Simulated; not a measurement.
# ZnO: energy against strain

ZnO (wurtzite, P6_3mc, 11.330 Å³/atom at rest, c along z) under a strain ε along c (axis z), the other axes held. LDA in a plane-wave DFT program (PAW, default set), 420 eV, 12×12×7 Γ-centred mesh, Fermi-Dirac smearing 0.05 eV; ions are relaxed within the symmetry of each cell.

Here s stands for strain and y for E less E0.

| strain (%) | E less E0 (meV/atom) |
|---|---|
| -3.00 | ? |
| -1.20 | 1.21 |
| -0.60 | 0.31 |
| 0.00 | 0.00 |
| 0.60 | 0.31 |
| 1.20 | 1.19 |

Q: Using a parabola, estimate the missing y at s = -3.00 from the other rows, showing the fit.

A: Least squares gives y = 0.007 - 0.0067·s + 0.8294·s². Residuals (row less fit): 0.001, 0.000, -0.007, 0.008, -0.003; standard error 0.008 (degrees of freedom: 2). Twice the quadratic coefficient over the volume, 2 × 0.8294 meV × 10⁴ × 0.1602 / 11.330 Å³, is the elastic constant C33 = 235 ± 1.7 GPa. At the withheld row, y = 0.007 - 0.0067 × (-3.0) + 0.8294 × (-3.0)² = 7.492 meV/atom. The calculation gives 7.52 meV/atom, 0.028 meV/atom above the prediction (0.4 % of the range of y in the table). The row lies outside the fitted rows, so this is an extrapolation. From the scatter of the fitted rows alone, a prediction at this place has a standard error of 0.052 meV/atom, so the miss is 0.5 times that.

Rows are the converged runs of the series near zero and its far end; series whose fitted rows scatter by over a few per cent of the range, as at a crossing or softening among them, aren't shown in this form. Most that stay on the fit to the last digits aren't either.
